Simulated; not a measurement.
System: Cl vacancy in CaCl2 (Pnnm) (charge state +1). Level of theory: PBE, PAW (plane waves to 420 eV).

Cell of 72 host sites held at the relaxed PBE lattice; the Γ point alone; Fermi-Dirac width 0.01 eV, spin-restricted; finite-size errors left in. Static, classical nuclei. The charge state is imposed; whether it is stable for some Fermi level was not computed. Forms of the defect that were not tried may lie lower.

Barriers: single points on a 2×2×2 k-point mesh shifted by half a step at the bands' geometries.

The step: a nearby Cl atom hops onto the vacant site; the atom moves 3.67 Å along (0.08, 0.47, 0.48) of the unit cell; the moving atom starts with neighbours Ca at 2.74, Ca at 2.78, Ca at 2.82 Å and ends with Ca at 2.72, Ca at 2.79, Ca at 2.82; Cl at 3.53 Å.

**Question.** What migration barrier of this step does PBE, PAW give?

**Answer.** 0.46 eV, the same both ways. At the saddle the moving atom has neighbours Ca at 2.65, Ca at 2.88; Cl at 3.43 Å. The saddle point's order was not checked.
